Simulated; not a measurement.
A working input for Ca2AlBiO6 (Fm-3m, 10 atoms in the cell) (DFT, PBEsol, plane waves, default PAW files made with PBE):

Input:
```yaml
crystal:
  lattice:
    - [0.00000000, 4.07825700, 4.07825700]
    - [4.07825700, 0.00000000, 4.07825700]
    - [4.07825700, 4.07825700, 0.00000000]
  atoms:
    - { symbol: Ca, position: [0.25000000, 0.25000000, 0.25000000] }
    - { symbol: Ca, position: [0.75000000, 0.75000000, 0.75000000] }
    - { symbol: Al, position: [0.50000000, 0.50000000, 0.50000000] }
    - { symbol: Bi, position: [0.00000000, 0.00000000, 0.00000000] }
    - { symbol: O, position: [0.74910000, 0.25090000, 0.25090000] }
    - { symbol: O, position: [0.25090000, 0.74910000, 0.74910000] }
    - { symbol: O, position: [0.25090000, 0.74910000, 0.25090000] }
    - { symbol: O, position: [0.74910000, 0.25090000, 0.74910000] }
    - { symbol: O, position: [0.25090000, 0.25090000, 0.74910000] }
    - { symbol: O, position: [0.74910000, 0.74910000, 0.25090000] }
basis:
  ecutwfc: 420.0
kpoints:
  mp_grid: { grid: [6, 6, 6] }
hamiltonian:
  xc: pbesol
  pseudopotentials: { kind: paw }
scf:
  occupations: { method: cold, width: 0.1 }
output:
  forces: true
  eigenvalues: true
  stress: true
```

The run converged in 10 iterations: free energy E − TS (on the zero of these files) -19724.7967 eV; top of the valence band (on the code's own zero) 7.45 eV; gap on the k-point mesh 0.30 eV; pressure -11.80 GPa; largest force (vector length) 1.951 eV/Å. Each of these slips is then made, one at a time:

(1)
```diff
-  mp_grid: { grid: [6, 6, 6] }
+  mp_grid: { grid: [6, 6, 6], shift: [1, 1, 1] }
```

(2)
```diff
-    - [0.00000000, 4.07825700, 4.07825700]
-    - [4.07825700, 0.00000000, 4.07825700]
-    - [4.07825700, 4.07825700, 0.00000000]
+    - [0.00000000, 2.15812100, 2.15812100]
+    - [2.15812100, 0.00000000, 2.15812100]
+    - [2.15812100, 2.15812100, 0.00000000]
```

Q: Predict the outcome of each change.

A: 
(1) A mesh shift typed as a flag of 1. The program stopped before any SCF iteration.
```
Error: invalid value for `kpoints.mp_grid.shift`: each number counts steps of the mesh from Γ, half a step is 0.5 and a whole step moves no point: type 0.5 for a flag of 1, and leave whole steps out of any other number: each must be finite and in (-1, 1); got [1, 1, 1]
```

(2) Cell lengths in the wrong unit (bohr against Å). The run ended without a result after 10 iterations.
```
refused after 10 iterations: one_centre_occupation = 6.72e0 (threshold 2.00e0); read on the Al atom at site 2 (counted from 0), in its partial waves of l = 2. The loop had accepted its state. The figure is how many electrons the atom's PAW partial-wave expansion lays in one spin orbital inside its sphere. Of a state that the partial waves describe, [...]
```

The starting cell was generated: these elements placed on a structure prototype, without a prior relaxation; it need not be a known phase or ordering of this composition. Its lattice was rescaled by a random factor within 2.5 % of one. Spin-orbit coupling is off. In the base run, with a pressure of about -12 GPa the cell is away from its equilibrium volume at this level. In the base run, forces exceed 1 eV/Å. The program's pressure includes its estimate of the finite-basis (Pulay) stress.

Left out of this page: 2 runs of the series outside the window shown, repeating another row's setting, or not comparable; 1 run of the series stopped by limits of time or memory; 1 run of the series on a method kept out of this collection.
